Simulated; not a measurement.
Cost and result by functional for the adsorption energy of F on the 1x1 (001) surface of TiAl3 (cut with top plane 2 Al), one in a 2x2 cell, started at the site 'top Al', in the program (plane waves, PAW). Single points on the PBE structure, on one kind of machine; costs are rough ratios of the slab run's core time (references not counted) to the cheapest single point. r2SCAN's cost holds its higher cutoff (500 against 420 eV). The yardstick is r2SCAN, the highest level run here, not a measurement.

Set-up: 41 atoms, 8.4 Å thick at the start under the adsorbate (thin: gaps and levels are the slab's own); mesh 4x4x1; 0.1 eV smearing; dipole correction on; 16 atoms held, the rest relaxed; held to the start's symmetry, so lower structures may exist; no spin, no spin-orbit, no U, no dispersion correction. At the end it is bonded to Al. In PBE this state lies 0.07 eV over the lowest of the starts that converged ('bridge Al-Al (span 2.7 Å)'). These notes are the PBE run's. Adsorption energies are against ½ F2(g). A negative adsorption energy means that the adsorbate is more stable on the surface than in its reference.

```json
[
 {"functional": "RPBE", "relative cost": "1", "adsorption energy (eV)": "-4.01", "less r2SCAN (eV)": "0.38"},
 {"functional": "r2SCAN", "relative cost": "2", "adsorption energy (eV)": "-4.38", "less r2SCAN (eV)": "0.00"},
 {"functional": "PBE (the relaxed run's value)", "relative cost": "–", "adsorption energy (eV)": "-4.12", "less r2SCAN (eV)": "0.26"}
]
```

Of the other levels, PBE lies closest to r2SCAN (0.26 eV) and RPBE furthest (0.38 eV). Differences are of unrounded values. Closeness to the yardstick is no proof of accuracy.

The program is a code for electronic structure.
